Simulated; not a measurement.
# GaSe in the beta-GaS type structure (space group P6_3/mmc, No. 194; layered, stacked along the Cartesian z axis)

```cif
data_Ga4Se4
_chemical_formula_sum 'Ga4 Se4'
_space_group_name_H-M_alt 'P63/mmc'
_space_group_IT_number 194
_space_group_name_Hall '-P 6c 2c'
_cell_length_a 3.76901
_cell_length_b 3.76901
_cell_length_c 15.95971
_cell_angle_alpha 90.000
_cell_angle_beta 90.000
_cell_angle_gamma 120.000
loop_
_atom_site_label
_atom_site_type_symbol
_atom_site_symmetry_multiplicity
_atom_site_Wyckoff_symbol
_atom_site_fract_x
_atom_site_fract_y
_atom_site_fract_z
_atom_site_occupancy
Ga1 Ga 4 f 0.33333 0.66667 0.17345 1
Se1 Se 4 f 0.66667 0.33333 0.09959 1
```

Calculations: DFT with PBE-D3(BJ), PAW potentials and a 420 eV plane-wave cutoff, without spin-orbit coupling. k-mesh 10×10×2 (Γ-centred); smearing 0.05 eV (Fermi–Dirac).

```json
{
 "volume_per_atom": "24.54 Å³",
 "density": "5.03 g/cm³",
 "band_gap": "0.87 eV, direct at Γ",
 "Electron mass (principal values)": "0.095, 0.12, 0.12 mₑ",
 "Hole mass (principal values)": "0.082, 1.5, 1.5 mₑ",
 "Lowest conduction-band minima above the VBM": "Γ 0.87 eV; M (1/2, 0, 0) 1.02 eV; K (1/3, 1/3, 0) 1.43 eV",
 "total_energy": "-4626.919 eV/atom (σ→0; compares only within this code and set-up)"
}
```

Masses are band curvatures over ±0.01 Å⁻¹ around the edge. Whether these cells are dynamically stable was not tested.
